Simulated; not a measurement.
The slab is beta-cristobalite SiO2(111) with single silanols, 2x2 cell, lowest Si atoms H-capped and held; cell 10.3 x 10.3 Å at 60°; in-plane lattice constant set by hand; about 7 Å thick over the host's atoms, 24 atoms held. Calculation: PBE-D3(BJ) (plane waves to 420 eV, PAW). k mesh 1 x 1 x 1. The slab states were run without spin polarisation. Results hold for this slab, coverage and mesh. All energies are electronic energies at 0 K, without vibrations. Each state was relaxed from one prepared geometry.

End state of this step: 3DMAS exchanges its H ligand with the surface O-H group. Atoms near the product:

```
atom     x (Å)  y (Å)   z (Å)
------  ------  -----  ------
Si(4)   12.510  4.566   7.650
O(27)   13.620  5.623   7.103
O(28)   11.033  5.235   7.516
O(48)   15.060  8.597   9.179
H(49)   15.013  9.321   9.822
H(51)   12.293  7.362  10.620
O(52)   12.685  4.310   9.260
H(53)   13.569  4.067   9.576
O(54)   10.008  8.626   9.202
H(55)   10.708  8.096   9.615
Si(a0)   7.495  4.199  10.743
N(a1)    6.966  5.764  11.187
C(a2)    7.676  6.942  10.714
H(a3)    7.963  7.605  11.550
H(a4)    8.595  6.650  10.192
H(a5)    7.066  7.534  10.012
C(a6)    5.720  6.058  11.867
H(a7)    5.005  6.580  11.205
H(a8)    5.252  5.131  12.221
H(a9)    5.892  6.706  12.747
N(a10)   6.367  2.985  11.214
C(a11)   6.454  2.289  12.482
H(a12)   6.274  1.207  12.349
H(a13)   7.455  2.418  12.913
H(a14)   5.715  2.655  13.221
C(a15)   5.094  2.818  10.542
H(a16)   4.854  1.754  10.397
H(a17)   4.256  3.270  11.116
H(a18)   5.138  3.279   9.544
N(a19)   9.069  3.902  11.358
C(a20)   9.914  2.865  10.794
H(a21)   9.982  1.978  11.459
H(a22)   9.514  2.554   9.820
H(a23)  10.937  3.235  10.623
C(a24)   9.591  4.494  12.573
H(a25)   9.705  3.749  13.386
H(a26)  10.585  4.943  12.399
H(a27)   8.914  5.281  12.925
H(a28)  12.109  6.680  10.349
```

Question: What energy does it take to move H2 into the gas, one a cell, with the surface relaxed behind it, and what are its closest contacts before it leaves?

Answer: 0.15 eV. Its closest contacts to the rest of the cell: H(51)...H(55) 2.01 Å, H(a28)...H(55) 2.12 Å, H(a28)...O(52) 2.67 Å.

Here 3DMAS is SiH(NMe2)3. The cristobalite slab is an idealised model of a hydroxylated silica surface, not a relaxed bulk phase.
